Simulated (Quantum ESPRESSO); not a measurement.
**Worked example: self-consistent single point of Cs (Im-3m, 1 atom in the cell) in Quantum ESPRESSO**

Level of theory: PBEsol, PseudoDojo standard norm-conserving (PBESOL) pseudopotentials (plane waves; Quantum ESPRESSO).

Input:

```fortran
&control
 calculation = 'scf'
 prefix = 'scf'
 outdir = './tmp/'
 pseudo_dir = './'
 verbosity = 'high'
 tprnfor = .true.
 tstress = .true.
/
&system
 ibrav = 0
 nat = 1
 ntyp = 1
 ecutwfc = 50
 occupations = 'smearing'
 smearing = 'gauss'
 degauss = 0.0073499
/
&electrons
 conv_thr = 1e-8
/
ATOMIC_SPECIES
Cs   132.9055  Cs.upf
ATOMIC_POSITIONS crystal
Cs    0.00000000    0.00000000    0.00000000
K_POINTS automatic
8 8 8  0 0 0
CELL_PARAMETERS bohr
  -5.73484636     5.73484636     5.73484636
   5.73484636    -5.73484636     5.73484636
   5.73484636     5.73484636    -5.73484636
```

Output (repeated stretches shortened):

```
     Message from routine setup:
     using ibrav=0 with symmetry is DISCOURAGED, use correct ibrav instead
     G-vector sticks info
     --------------------
     sticks:   dense  smooth     PW     G-vecs:    dense   smooth      PW
     Sum        1489    1489    475                36273    36273    6603

     bravais-lattice index     =            0
     lattice parameter (alat)  =       9.9330  a.u.
     unit-cell volume          =     754.4411 (a.u.)^3
     number of atoms/cell      =            1
     number of atomic types    =            1
     number of electrons       =         9.00
     number of Kohn-Sham states=            9
     kinetic-energy cutoff     =      50.0000  Ry
     charge density cutoff     =     200.0000  Ry
     scf convergence threshold =      1.0E-08
     mixing beta               =       0.7000
     number of iterations used =            8  plain     mixing
     Exchange-correlation= PBESOL
                           (   1   4  10   8   0   0   0)

     crystal axes: (cart. coord. in units of alat)
               a(1) = (  -0.577350   0.577350   0.577350 )
               a(2) = (   0.577350  -0.577350   0.577350 )
               a(3) = (   0.577350   0.577350  -0.577350 )

     reciprocal axes: (cart. coord. in units 2 pi/alat)
               b(1) = (  0.000000  0.866025  0.866025 )
               b(2) = (  0.866025  0.000000  0.866025 )
               b(3) = (  0.866025  0.866025  0.000000 )

     ./Cs.upf
     Pseudo is Norm-conserving + core correction, Zval =  9.0
     Using radial grid of 2384 points,  8 beta functions with:

     atomic species   valence    mass     pseudopotential
     Cs                9.00   132.90550     Cs( 1.00)

     48 Sym. Ops., with inversion, found

   Cartesian axes

     site n.     atom                  positions (alat units)
         1        Cs     tau(   1) = (   0.0000000   0.0000000   0.0000000  )

   Crystallographic axes

     site n.     atom                  positions (cryst. coord.)
         1        Cs     tau(   1) = (  0.0000000  0.0000000  0.0000000  )

     number of k points=    29  Gaussian smearing, width (Ry)=  0.0073
                       cart. coord. in units 2pi/alat
        k(    1) = (   0.0000000   0.0000000   0.0000000), wk =   0.0039062
        k(    2) = (   0.1082532   0.1082532   0.0000000), wk =   0.0468750
        k(    3) = (   0.2165064   0.2165064   0.0000000), wk =   0.0468750
   [... 26 lines left out ...]

     Dense  grid:    36273 G-vectors     FFT dimensions: (  45,  45,  45)

     Initial potential from superposition of free atoms

     starting charge       8.9635, renormalised to       9.0000

     Self-consistent Calculation

     iteration #  1     ecut=    50.00 Ry     beta= 0.70
     Davidson diagonalization with overlap

---- Real-time Memory Report at c_bands before calling an iterative solver
            71 MiB given to the printing process from OS
            42 MiB allocation reported by mallinfo(arena+hblkhd)
------------------
     ethr =  1.00E-02,  avg # of iterations =  7.9

     Threshold (ethr) on eigenvalues was too large:
     Diagonalizing with lowered threshold

     Davidson diagonalization with overlap

---- Real-time Memory Report at c_bands before calling an iterative solver
            74 MiB given to the printing process from OS
            43 MiB allocation reported by mallinfo(arena+hblkhd)
------------------
     c_bands:  1 eigenvalues not converged
     ethr =  1.66E-05,  avg # of iterations = 10.9

     total energy              =     -46.74140385 Ry
     estimated scf accuracy    <       0.00149847 Ry

     iteration #  2     ecut=    50.00 Ry     beta= 0.70
     Davidson diagonalization with overlap

---- Real-time Memory Report at c_bands before calling an iterative solver
            85 MiB given to the printing process from OS
            55 MiB allocation reported by mallinfo(arena+hblkhd)
------------------
     ethr =  1.66E-05,  avg # of iterations =  2.0

     total energy              =     -46.74173007 Ry
     estimated scf accuracy    <       0.00006981 Ry

     iteration #  3     ecut=    50.00 Ry     beta= 0.70
     Davidson diagonalization with overlap

---- Real-time Memory Report at c_bands before calling an iterative solver
            85 MiB given to the printing process from OS
            56 MiB allocation reported by mallinfo(arena+hblkhd)
------------------
     ethr =  7.76E-07,  avg # of iterations =  4.9

     total energy              =     -46.74174044 Ry
     estimated scf accuracy    <       0.00000560 Ry

     iteration #  4     ecut=    50.00 Ry     beta= 0.70
     Davidson diagonalization with overlap

---- Real-time Memory Report at c_bands before calling an iterative solver
            86 MiB given to the printing process from OS
            57 MiB allocation reported by mallinfo(arena+hblkhd)
------------------
     ethr =  6.22E-08,  avg # of iterations =  2.1

     total energy              =     -46.74174118 Ry
     estimated scf accuracy    <       0.00000006 Ry

     iteration #  5     ecut=    50.00 Ry     beta= 0.70
     Davidson diagonalization with overlap

---- Real-time Memory Report at c_bands before calling an iterative solver
            88 MiB given to the printing process from OS
            58 MiB allocation reported by mallinfo(arena+hblkhd)
------------------
     ethr =  6.93E-10,  avg # of iterations =  4.2

     End of self-consistent calculation

          k = 0.0000 0.0000 0.0000 (  4537 PWs)   bands (ev):

   -21.5575  -8.2647  -8.2647  -8.2647   0.5729   4.8038   4.8038   4.8038
     5.6983

     occupation numbers
     1.0000   1.0000   1.0000   1.0000   1.0000   0.0000   0.0000   0.0000
     0.0000

          k = 0.1083 0.1083 0.0000 (  4507 PWs)   bands (ev):

   -21.5564  -8.2878  -8.2722  -8.2648   0.7494   4.6124   4.6201   4.9802
     5.4777

     occupation numbers
     1.0000   1.0000   1.0000   1.0000   1.0000   0.0000   0.0000   0.0000
     0.0000

   [... 27 blocks of this kind left out ...]

     the Fermi energy is     2.2934 ev

!    total energy              =     -46.74174124 Ry
     estimated scf accuracy    <          6.8E-09 Ry
     smearing contrib. (-TS)   =      -0.00074718 Ry
     internal energy E=F+TS    =     -46.74099406 Ry

     The total energy is F=E-TS. E is the sum of the following terms:
     one-electron contribution =     -17.34406592 Ry
     hartree contribution      =       9.88211655 Ry
     xc contribution           =     -13.57845119 Ry
     ewald contribution        =     -25.70059351 Ry

     convergence has been achieved in   5 iterations

     Forces acting on atoms (cartesian axes, Ry/au):

     atom    1 type  1   force =     0.00000000    0.00000000    0.00000000

     Total force =     0.000000     Total SCF correction =     0.000000

          total   stress  (Ry/bohr**3)                   (kbar)     P=       -0.54
  -0.00000366   0.00000000   0.00000000           -0.54        0.00        0.00
   0.00000000  -0.00000366   0.00000000            0.00       -0.54        0.00
   0.00000000   0.00000000  -0.00000366            0.00        0.00       -0.54

   JOB DONE.
```

The run converged in 5 iterations.

The starting cell has typed, rounded lattice constants, without a prior relaxation at this level. Its lattice was rescaled by up to half a per cent.
